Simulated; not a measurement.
# Response to strain in Cs2AgBiBr6

Base system: Cs2AgBiBr6 (space group Fm-3m, No. 225; a = 11.1874 Å). Axes: x, y, z lie along the cube axes.

Strains are applied to the cell and any free atomic positions relax.

Calculations: PBEsol (PAW, without spin-orbit coupling).

Notes on the quantities. pressure: mean of the normal stresses, compression positive.

```json
[
 {"case": "base", "smallest direct gap": "2.23 eV", "pressure": "0.0 kbar", "hole mass": "0.17 mₑ along k, 0.69 mₑ across (at X)", "largest internal atomic displacement": "–"},
 {"case": "uniaxial strain ε_zz = −3.00 %", "smallest direct gap": "2.30 eV", "pressure": "9.5 kbar", "hole mass": "0.16 mₑ along k, 0.51 mₑ across (at X)", "largest internal atomic displacement": "0.037 Å"},
 {"case": "uniaxial strain ε_zz = −2.25 %", "smallest direct gap": "2.28 eV", "pressure": "6.8 kbar", "hole mass": "0.16 mₑ along k, 0.55 mₑ across (at X)", "largest internal atomic displacement": "0.030 Å"},
 {"case": "uniaxial strain ε_zz = −1.50 %", "smallest direct gap": "2.26 eV", "pressure": "4.3 kbar", "hole mass": "0.16 mₑ along k, 0.59 mₑ across (at X)", "largest internal atomic displacement": "0.021 Å"},
 {"case": "uniaxial strain ε_zz = −0.75 %", "smallest direct gap": "2.24 eV", "pressure": "2.0 kbar", "hole mass": "0.17 mₑ along k, 0.64 mₑ across (at X)", "largest internal atomic displacement": "0.011 Å"}
]
```

Spin-orbit coupling, missing from the scalar runs, can matter with Bi. Effective masses come from finite differences of ±0.01 Å⁻¹. Along k means along the line from Γ to the band edge. Stability against distortions was not tested.
